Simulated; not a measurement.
Start from LiCl in the rock salt structure (space group Fm-3m, No. 225; a = 5.150 Å). Axes: x, y, z lie along the cube axes.

Calculations: PBE (plane waves to 420 eV, PAW, spin-orbit coupling left out).

The change: uniaxial strain ε_zz = +1.50 %, all other strain components held at zero, atoms relaxed at fixed cell.

Problem. Predict the stress tensor and what it implies for the stiffness.

Solution. Stress of the strained cell less that of the base (GPa, compression positive):
```
  -0.32    0.00    0.00
   0.00   -0.32    0.00
   0.00    0.00   -0.70
```

Then −Δσ_ii/ε with ε = 0.0150 gives secant stiffness values (nonlinear terms included at this strain): C33 ≈ 47 GPa, C13 ≈ 21 GPa and C23 ≈ 21 GPa.

Whether these cells are dynamically stable was not tested.

The program is an electronic-structure code.
